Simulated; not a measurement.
ZnSe₂ (Pa-3, No. 205, 12 atoms in the cell; start mp-1102515), treated with dielectric-dependent PBEsol hybrid (PAW).

Settings: plane-wave cutoff 460 eV, 4×4×4 k mesh, Fermi–Dirac smearing 0.01 eV, exact-exchange fraction 0.071 as found, scalar-relativistic PAW data made under PBE.

Cell (relaxed with PBEsol):

```
CELL_PARAMETERS angstrom
      6.23883     0.00000     0.00000
      0.00000     6.23883     0.00000
      0.00000     0.00000     6.23883
ATOMIC_POSITIONS crystal
  Zn 0.50000 0.50000 0.00000
  Zn 0.00000 0.50000 0.50000
  Zn 0.00000 0.00000 0.00000
  Zn 0.50000 0.00000 0.50000
  Se 0.10999 0.89001 0.39001
  Se 0.89001 0.10999 0.60999
  Se 0.39001 0.10999 0.89001
  Se 0.60999 0.89001 0.10999
  Se 0.60999 0.60999 0.60999
  Se 0.39001 0.39001 0.39001
  Se 0.89001 0.39001 0.10999
  Se 0.10999 0.60999 0.89001
```

### Question
Predict the band gap and smallest direct gap on the k points sampled.

### Answer

* **band gap**: 1.09 eV (indirect)
* **smallest direct gap on the k points sampled**: 1.26 eV

Note: cell and atoms aren't relaxed at this level (largest force component 0.08 eV/Å, pressure -0.2 GPa).

Spin–orbit coupling is not included.

Computed values are for the static lattice.

A start named mp-… is a Materials Project structure, which need not be a measured phase.
